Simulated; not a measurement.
Cell and atoms of amorphous IGZO (In₁₀Ga₁₀Zn₁₀O₄₀): The frame is taken from the quench, at a set temperature of 300 K (mean kinetic temperature of the stretch 311 K), run with the CHGNet potential and a short-range wall. O atoms were pushed apart under 1.9 Å during the dynamics, to hinder bonds among them. The volume is set by the preparation, not predicted. It is a model cell: composition and starting density were chosen by hand, and all elements were melted together. The stretch lasted under a few ps.

```
GaInZnO4
1.0
    9.63823     0.00000     0.00000
    0.00000     9.63823     0.00000
    0.00000     0.00000     9.63823
In Ga Zn O
10 10 10 40
Direct
  0.87053   0.27556   0.16126
  0.22408   0.22857   0.97178
  0.50182   0.14891   0.25246
  0.59414   0.49666   0.30664
  0.26021   0.66991   0.40903
  0.46357   0.67207   0.70122
  0.60990   0.74438   0.03727
  0.41287   0.35671   0.56299
  0.87217   0.22064   0.76485
  0.64709   0.06292   0.96419
  0.01444   0.97141   0.92590
  0.29404   0.94346   0.52807
  0.94933   0.02850   0.45498
  0.05142   0.53687   0.15978
  0.84123   0.52677   0.85249
  0.58493   0.06300   0.59617
  0.35541   0.58372   0.05991
  0.75926   0.36417   0.52571
  0.53340   0.37409   0.91500
  0.88416   0.67790   0.41239
  0.17857   0.98077   0.22916
  0.21339   0.30890   0.30024
  0.03680   0.42832   0.53219
  0.92325   0.86618   0.15647
  0.20140   0.15330   0.67237
  0.77269   0.84065   0.71543
  0.62176   0.81005   0.41278
  0.08304   0.74806   0.69383
  0.32290   0.91584   0.96329
  0.15615   0.47356   0.81168
  0.87787   0.44034   0.66189
  0.88898   0.19889   0.55019
  0.72886   0.56493   0.46337
  0.78535   0.89052   0.02284
  0.66315   0.20136   0.11597
  0.23054   0.62037   0.18675
  0.10928   0.28298   0.78649
  0.11825   0.88724   0.06620
  0.40261   0.45163   0.76026
  0.96287   0.68995   0.23896
  0.27316   0.77926   0.63426
  0.21277   0.44123   0.01771
  0.40284   0.70834   0.91790
  0.52504   0.48430   0.08408
  0.02176   0.62216   0.84069
  0.06092   0.62972   0.50403
  0.41905   0.33423   0.32853
  0.73434   0.34710   0.32467
  0.03299   0.38073   0.28098
  0.58627   0.02403   0.40388
  0.90782   0.46366   0.03969
  0.93613   0.15384   0.97059
  0.58004   0.83018   0.61523
  0.59952   0.70709   0.24922
  0.44318   0.19953   0.93478
  0.39423   0.07686   0.61734
  0.71275   0.05583   0.76157
  0.70267   0.67684   0.84707
  0.11971   0.01923   0.53625
  0.95836   0.87844   0.76320
  0.84218   0.85949   0.48042
  0.27427   0.14928   0.18670
  0.96883   0.04349   0.25976
  0.49432   0.93319   0.07122
  0.45126   0.57247   0.48568
  0.20000   0.03468   0.85970
  0.29673   0.87465   0.35626
  0.71234   0.37501   0.85100
  0.20576   0.31287   0.51706
  0.60005   0.26247   0.59753
```

These are PBE, scalar-relativistic without spin-orbit coupling (plane waves to 420 eV, PAW) values and carry that method's errors. Sampling: the zone centre alone; Fermi-Dirac width 0.02 eV; no spin polarisation.

Problem. What static pressure (without the ions' kinetic part) does the frame have on this sampling and cutoff?

Solution. 1.57 GPa

Problem. Which atoms bear the largest forces, and how large is the r.m.s. force component?

Solution. O36 (3.40 eV/Å along [-0.18, 0.34, 0.92]), Ga17 (2.38 eV/Å along [0.01, -0.79, -0.61]), O33 (2.37 eV/Å along [0.72, 0.56, 0.41]), In4 (2.34 eV/Å along [-0.83, 0.30, -0.47]), O48 (2.24 eV/Å along [0.54, -0.74, 0.40]), O60 (1.76 eV/Å along [-0.02, 0.93, 0.37]), Ga14 (1.74 eV/Å along [-0.20, -0.30, -0.93]), Ga18 (1.50 eV/Å along [-0.44, -0.39, -0.81]). The r.m.s. component is 0.67 eV/Å.
